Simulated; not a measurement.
Input:

End structure of La on the 1x1 (110) surface of bcc W, one in a 3x3 cell, started at the site 'hollow W-W-W':

```yaml
crystal:
  lattice:
    - [8.27303, 0.00000, 0.00000]
    - [-2.75768, 7.79988, 0.00000]
    - [0.00000, 0.00000, 26.00000]
  atoms:
    - { symbol: W, position: [0.16667, 0.16667, 0.37289] }
    - { symbol: W, position: [0.16667, 0.50000, 0.37289] }
    - { symbol: W, position: [0.16667, 0.83333, 0.37289] }
    - { symbol: W, position: [0.50000, 0.16667, 0.37289] }
    - { symbol: W, position: [0.50000, 0.50000, 0.37289] }
    - { symbol: W, position: [0.50000, 0.83333, 0.37289] }
    - { symbol: W, position: [0.83333, 0.16667, 0.37289] }
    - { symbol: W, position: [0.83333, 0.50000, 0.37289] }
    - { symbol: W, position: [0.83333, 0.83333, 0.37289] }
    - { symbol: W, position: [0.00000, 0.00000, 0.45653] }
    - { symbol: W, position: [0.00000, 0.33333, 0.45653] }
    - { symbol: W, position: [0.00000, 0.66667, 0.45653] }
    - { symbol: W, position: [0.33333, 0.00000, 0.45653] }
    - { symbol: W, position: [0.33333, 0.33333, 0.45653] }
    - { symbol: W, position: [0.33333, 0.66667, 0.45653] }
    - { symbol: W, position: [0.66667, 0.00000, 0.45653] }
    - { symbol: W, position: [0.66667, 0.33333, 0.45653] }
    - { symbol: W, position: [0.66667, 0.66667, 0.45653] }
    - { symbol: W, position: [0.16664, 0.16670, 0.54257] }
    - { symbol: W, position: [0.16698, 0.50106, 0.54324] }
    - { symbol: W, position: [0.16627, 0.83242, 0.54326] }
    - { symbol: W, position: [0.50092, 0.16706, 0.54326] }
    - { symbol: W, position: [0.50033, 0.50046, 0.54349] }
    - { symbol: W, position: [0.49954, 0.83379, 0.54383] }
    - { symbol: W, position: [0.83227, 0.16636, 0.54324] }
    - { symbol: W, position: [0.83368, 0.49965, 0.54378] }
    - { symbol: W, position: [0.83288, 0.83300, 0.54349] }
    - { symbol: W, position: [0.99643, 0.99662, 0.62708] }
    - { symbol: W, position: [0.00136, 0.33197, 0.62836] }
    - { symbol: W, position: [0.00133, 0.66576, 0.62815] }
    - { symbol: W, position: [0.33166, 0.00167, 0.62844] }
    - { symbol: W, position: [0.33671, 0.33690, 0.62708] }
    - { symbol: W, position: [0.33164, 0.66776, 0.62815] }
    - { symbol: W, position: [0.66557, 0.00169, 0.62815] }
    - { symbol: W, position: [0.66757, 0.33200, 0.62815] }
    - { symbol: W, position: [0.66656, 0.66677, 0.62742] }
    - { symbol: La, position: [0.16515, 0.16818, 0.72171] }
```

Model: 37-atom slab, 6.6 Å thick at the start under the adsorbate (thin: gaps and levels are the slab's own), 4x4x1 mesh, Fermi-Dirac 0.1 eV, dipole correction, 18 atoms held, the rest relaxed; start symmetry kept, larger cells not searched; no spin, no spin-orbit, no U, no dispersion correction. At the end it is bonded to 4 W. In PBE it is, or lies within 0.03 eV of, the lowest of the starts that converged.

A negative adsorption energy means that the adsorbate is more stable on the surface than in its reference.

Question: Predict the adsorption energy against an atom of fcc La from PBE.

Answer: -1.40 eV

Question: What is the computed change of the work function (PBE)?

Answer: -2.05 eV

Question: Give the work function of the top face at the level PBE.

Answer: 2.77 eV

Question: Predict the change of the step from the bottom to the top vacuum level, against the clean slab from PBE.

Answer: -2.02 eV
